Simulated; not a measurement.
An input (PBE (plane waves to 420 eV, PAW, no spin-orbit coupling), earlier PAW set):

Input:
```yaml
crystal:
  lattice:
    - [-1.7173931221, 1.704684413, 1.7173931221]
    - [1.7173931221, -1.704684413, 1.7173931221]
    - [1.7173931221, 1.704684413, -1.7173931221]
  atoms:
    - { symbol: Li, position: [0, 0, 0] }
basis: { ecutwfc: 420, ecutrho_ratio: 4, xc_grid: 2, fft_grid_basis: typed }
kpoints: { mp_grid: { grid: [27, 27, 27] } }
hamiltonian:
  xc: pbe
  dispersion: none
  pseudopotentials: { paw: { folder: ./paw }, kind: paw }
scf: { occupations: { method: fermi_dirac, width: 0.1 }, convergence: { dr2_threshold: 0.0000000001 } }
relax: { f_tol: 0.005, max_steps: 50 }
output: { forces: true, stress: true }
checkpoint: { write: state.ck, write_every: 1000 }
```

### Question
Which symmetry and how many k-points will the program report, and about how many plane waves at Γ?

### Answer
Space group I4/mmm (ITA 139) with 16 operations, k-points 1470 of 19683, and 381 plane waves at Γ.

The cells carry an imposed strain or load. Whether these cells are dynamically stable was not tested. The cell was made from Li in the bcc (W type) structure (space group Im-3m, No. 229) by this change: uniaxial strain ε_yy = −0.74 %.
